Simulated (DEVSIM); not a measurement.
Device: TiN/Ta2O5/SiO2/p-Si capacitor, at 250 K.

```tsv
layer (left to right)	material	thickness (nm)	Na (cm⁻³)
1	Ta2O5	2.40	-
2	SiO2	0.780	-
3	Si	9900	3.4e15
```

Metal gate on the left, work function 4.7 eV. Fixed charge at the semiconductor interface 0 cm⁻² (in units of +e); no interface traps.

Constants are typed, rounded textbook-type inputs, not results; the design itself was drawn at random and stands for no fabricated device. Values at 300 K; Nc and Nv go as T^1.5, mobilities as T to minus their exponent, the gap by Varshni's rule with the affinity fixed.

| parameter | Ta2O5 | SiO2 | Si |
|---|---|---|---|
| gap (eV) | 4.4 | 9 | 1.124 |
| affinity (eV) | 3.3 | 0.9 | 4.05 |
| permittivity | 24 | 3.9 | 11.7 |
| Nc (cm⁻³) | - | - | 2.86e19 |
| Nv (cm⁻³) | - | - | 3.1e19 |
| Varshni α (eV/K) | - | - | 0.000473 |
| Varshni β (K) | - | - | 636 |

Simulated with DEVSIM: 1D Poisson equation in equilibrium, Boltzmann statistics, complete ionisation; no quantum confinement or tunnelling. Metal contacts follow the ideal Schottky-Mott rule: no Fermi-level pinning, no interface dipoles.

Problem. Tabulate band edges, carrier densities and field at 0.2 V on the gate.

Solution. Energies count from the Fermi level of the right contact; mesh points crowd at the junctions.

```
x (μm)    Ec (eV)  Ev (eV)  n (cm⁻³)  p (cm⁻³)  field (V/cm)
--------  -------  -------  --------  --------  ------------
0.000       1.200   -3.200     < 1e2     < 1e2         11000
0.001040    1.201   -3.199     < 1e2     < 1e2         11000
0.002040    1.202   -3.198     < 1e2     < 1e2         11000
0.002790    3.605   -5.395     < 1e2     < 1e2         66000
0.004084    0.460   -0.676    1.2e10    550000         22000
0.006837    0.466   -0.670     8.8e9    730000         22000
0.01365     0.481   -0.655     4.4e9   1400000         22000
0.03883     0.533   -0.603     3.8e8     1.7e7         20000
0.09088     0.632   -0.504   4000000     1.6e9         18000
0.2094      0.803   -0.333      1400    4.5e12         11000
0.5025      0.942   -0.195     < 1e2    2.8e15           620
1.586       0.946   -0.191     < 1e2    3.4e15           ≈ 0
3.699       0.946   -0.191     < 1e2    3.4e15           ≈ 0
7.122       0.946   -0.191     < 1e2    3.4e15           ≈ 0
9.025       0.946   -0.191     < 1e2    3.4e15           ≈ 0
9.540       0.946   -0.191     < 1e2    3.4e15           ≈ 0
9.748       0.946   -0.191     < 1e2    3.4e15           ≈ 0
9.840       0.946   -0.191     < 1e2    3.4e15           ≈ 0
9.884       0.946   -0.191     < 1e2    3.4e15           ≈ 0
9.896       0.946   -0.191     < 1e2    3.4e15           ≈ 0
9.901       0.946   -0.191     < 1e2    3.4e15           ≈ 0
9.903       0.946   -0.191     < 1e2    3.4e15           ≈ 0
```
